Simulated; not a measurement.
Base system: Mg in the hcp (Mg type) structure (space group P6_3/mmc, No. 194; a = 3.167 Å, c = 5.189 Å).

Level of theory: PBEsol/PAW, no SOC.

Base values:

The lattice parameter a is 3.167 Å. The c/a ratio comes out as 1.639 on the 17×17×9 k-mesh used, but it shifts noticeably with the mesh, so small changes in it are not resolved.

Perturbation: a hydrostatic pressure of 4.5 GPa.

Predict the new lattice parameter a.

The lattice parameter a decreases by 0.100 Å (3.167 Å → 3.067 Å).

Load acts through the strain it causes; cell and atoms are relaxed under it. Whether these cells are dynamically stable was not tested.
